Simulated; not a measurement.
The reference is HfC in the rock salt structure (space group Fm-3m, No. 225; a = 4.6406 Å; relaxed with 0.1 eV smearing). Axes: x, y, z lie along the cube axes.

Method: r2SCAN/PAW, scalar-relativistic without spin-orbit coupling.

Base values:

Shortest interatomic distance: 2.320 Å
Band gap: zero

Now apply this change: the cell is compressed by 1.02 % along y with no lateral relaxation, atoms relaxed at fixed cell.

Task: How does this affect the energy relative to the base?

Result: The energy grows by 2.2 meV/atom.

Task: What happens to the stress?

Result: The stress (xx, yy, zz, yz, xz, xy; compression positive) amounts to (1.1, 5.6, 1.1, 0.0, 0.0, 0.0) GPa.

Task: Estimate the effect on the band gap.

Result: The band gap remains zero.

The cells carry an imposed strain or load. Whether these cells are dynamically stable was not tested. The final runs are not spin-polarised.
